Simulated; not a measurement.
**A computed series for CsPbBr3: pressure series**

The parent structure is CsPbBr3 in the cubic perovskite structure (space group Pm-3m, No. 221; a = 6.003 Å).

Cell and atoms are relaxed at each pressure.

Method: plane-wave PAW DFT at the PBE level (unnamed code 420 eV), spin-orbit coupling left out, earlier PAW set.

| pressure (GPa) | volume per atom (Å³/atom) |
|---|---|
| -2 | 50.549 |
| -1 | 46.038 |
| 0 | 43.260 |
| 3 | 38.329 |
| 7 | 34.595 |
| 15 | 30.339 |
| 30 | ? |
| 50 | 22.995 |
| 75 | 20.609 |

Q: Fit the third-order Birch–Murnaghan form P(V) = (3B₀/2)[(V₀/V)^(7/3) − (V₀/V)^(5/3)]·[1 + (3/4)(B₀′ − 4)((V₀/V)^(2/3) − 1)] (squares taken in P) to the rows shown and predict the withheld row.

A: Least squares on the printed values gives V₀ = 43.311 Å³/atom, B₀ = 19.2 GPa, B₀′ = 4.4; this predicts 26.090 Å³/atom, and the run gives 26.140 Å³/atom, 0.050 higher.

The mesh was chosen for an insulator and is coarse for the gapless case. Load acts through the strain it causes; cell and atoms are relaxed under it. No phonon test of stability was made. No other phases were tried under pressure. The final runs are not spin-polarised. Many cubic perovskites are stable only at high temperature; tilts and polar distortions were not tested. This is not the structure that CsPbBr3 has at room temperature and ambient pressure.
